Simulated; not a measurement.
Starting geometry of a relaxation of a model of amorphous Ga₂₄O₃₇Zn, as a machine-learned potential (CHGNet) left it. It is a model cell: composition and starting density were chosen by hand, and all elements were melted together.

```
CELL_PARAMETERS angstrom
      9.17250     0.00000     0.00000
      0.00000     9.17250     0.00000
      0.00000     0.00000     9.17250
ATOMIC_POSITIONS crystal
  Ga 0.41214 0.09983 0.11674
  Ga 0.58009 0.83200 0.27474
  Ga 0.13981 0.47501 0.25116
  Ga 0.29392 0.04694 0.75315
  Ga 0.73546 0.67146 0.97965
  Ga 0.63111 0.78222 0.64418
  Ga 0.09906 0.85492 0.04044
  Ga 0.19990 0.91308 0.38651
  Ga 0.33755 0.64704 0.47048
  Ga 0.91947 0.72757 0.26501
  Ga 0.78271 0.49084 0.69070
  Ga 0.82908 0.37701 0.37688
  Ga 0.02675 0.78012 0.67851
  Ga 0.70639 0.16662 0.09324
  Ga 0.82485 0.99886 0.47859
  Ga 0.58110 0.18281 0.56226
  Ga 0.21155 0.55951 0.92099
  Ga 0.44052 0.43722 0.70488
  Ga 0.04793 0.13671 0.22285
  Ga 0.96126 0.07499 0.83274
  Ga 0.45231 0.80217 0.96408
  Ga 0.50295 0.39765 0.27364
  Ga 0.27174 0.23797 0.47752
  Ga 0.93275 0.34664 0.96969
  O  0.67016 0.48586 0.31972
  O  0.87321 0.26845 0.17453
  O  0.90632 0.95894 0.66779
  O  0.48640 0.63763 0.60719
  O  0.26449 0.73977 0.99749
  O  0.39945 0.00176 0.93300
  O  0.62375 0.37163 0.65407
  O  0.12738 0.29061 0.33918
  O  0.05840 0.25747 0.82325
  O  0.13087 0.92751 0.81427
  O  0.40290 0.82063 0.37059
  O  0.90000 0.75198 0.05786
  O  0.33389 0.52361 0.29588
  O  0.62261 0.97016 0.56674
  O  0.57385 0.70992 0.10893
  O  0.45652 0.24034 0.39932
  O  0.09957 0.44973 0.05269
  O  0.61776 0.78073 0.84790
  O  0.16431 0.75289 0.52503
  O  0.90611 0.39193 0.56899
  O  0.27482 0.43062 0.57538
  O  0.41747 0.20088 0.70078
  O  0.59643 0.01052 0.16635
  O  0.81565 0.68657 0.64332
  O  0.74987 0.18486 0.43613
  O  0.23329 0.05156 0.54978
  O  0.99871 0.00657 0.36965
  O  0.11372 0.78383 0.23600
  O  0.01695 0.03992 0.04322
  O  0.39381 0.49717 0.88499
  O  0.76617 0.82380 0.35717
  O  0.52290 0.27444 0.10521
  O  0.79501 0.49081 0.90160
  O  0.79223 0.17823 0.91111
  O  0.96197 0.53915 0.32059
  O  0.07384 0.60452 0.77957
  O  0.25333 0.05487 0.22515
  Zn 0.08532 0.41340 0.66937
```

Computed with PBE, scalar-relativistic without spin-orbit coupling (plane waves to 420 eV, PAW). Sampling: the zone centre alone; Fermi-Dirac width 0.02 eV; no spin polarisation. The cell may change its volume and shape.

Bonds are counted up to Ga-Ga 2.68 Å, Ga-O 2.42 Å, Ga-Zn 2.68 Å, O-O 1.58 Å, O-Zn 2.26 Å, Zn-Zn 2.68 Å. Two cations that share two anions don't count as bonded, nor two that share one unless they lie closer than Ga-Ga 2.61 Å, Ga-Zn 2.61 Å, Zn-Zn 2.61 Å.

Task: What does the relaxation do?

Result: The energy falls by 5 meV/atom in 15 steps, and the largest force component goes from 0.34 to 0.010 eV/Å. Self-consistency was reached. The volume changes by -0.6 %, to 767.0 Å³ (the energy change holds a step of up to some meV/atom where a fresh plane-wave basis is taken at the new cell). Stress components of up to 0.1 GPa stay. Mean coordination at one set of cut-offs (metal atoms count anions alone where O, N, F or Cl are present): Ga 4.50 to 4.58, O 3.03 to 3.08, Zn 4.00 to 4.00.

Task: Which 6 atoms move most, and how (Å, apart from the cell's own change and a common shift)?

Result: 
| atom | dx | dy | dz |
|---|---|---|---|
| O54 | -0.10 | -0.33 | 0.03 |
| O53 | 0.24 | 0.09 | -0.03 |
| Ga10 | 0.06 | 0.25 | 0.00 |
| Ga3 | -0.03 | 0.25 | -0.05 |
| O51 | -0.04 | -0.19 | -0.15 |
| O52 | 0.16 | -0.12 | -0.10 |
